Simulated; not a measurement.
The parent structure is HfN in the rock salt structure (space group Fm-3m, No. 225; a = 4.548 Å; relaxed with 0.1 eV smearing). Axes: x, y, z lie along the cube axes.

The values are results of PBE/PAW, spin-orbit coupling left out, not measurements.

Perturbation: the cell is stretched by 3.00 % along z with no lateral relaxation, atoms relaxed at fixed cell.

Question: Predict the stress tensor and what it implies for the stiffness.

Answer: Stress of the strained cell less that of the base (GPa, compression positive):
```
   -3.1     0.0     0.0
    0.0    -3.1     0.0
    0.0     0.0   -14.3
```

Then −Δσ_ii/ε with ε = 0.0300 gives secant stiffness values (nonlinear terms included at this strain): C33 ≈ 476 GPa, C13 ≈ 103 GPa and C23 ≈ 103 GPa.

As a check, the harmonic strain energy −½ V₀ Δσ:ε is 16 meV/atom; the computed energy rise is 17 meV/atom.

Stability against distortions was not tested. All final runs are without spin polarisation.
